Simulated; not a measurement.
A structure of In-slab on MoSSe (a run towards one local minimum of the spacing) (MoSSe trigonal-prismatic (1H); with Se of the lower layer towards In of the upper; layers strained to one cell) off equilibrium:

```xyz
7
Lattice="3.2171 0.0000 0.0000 -1.6086 2.7861 0.0000 0.0000 0.0000 32.2910" Properties=species:S:1:pos:R:3 pbc="T T T"
S      1.6086     0.9287     9.0000
Mo     0.0000     1.8574    10.5300
Se     1.6086     0.9287    12.2500
In     0.0000     0.0000    15.1500
In     1.6086     0.9287    17.8636
In     0.0000     1.8574    20.5771
In     0.0000     0.0000    23.2906
```

Calculation: PBE (plane waves to 420 eV, PAW). Spin–orbit coupling is left out; the runs are not spin-polarised. Its k-point mesh 15×15×1, Fermi–Dirac width 0.05 eV. A dipole correction is on.

Task: What forces act on the atoms (eV/Å, in the order given)?

Result: 
| atom | Fx | Fy | Fz |
|---|---|---|---|
| S1 | 0.000 | 0.000 | -0.177 |
| Mo2 | 0.000 | 0.000 | 0.005 |
| Se3 | 0.000 | 0.000 | -0.029 |
| In4 | 0.000 | 0.000 | -0.041 |
| In5 | 0.000 | 0.000 | 0.182 |
| In6 | 0.000 | 0.000 | -0.123 |
| In7 | 0.000 | 0.000 | 0.182 |
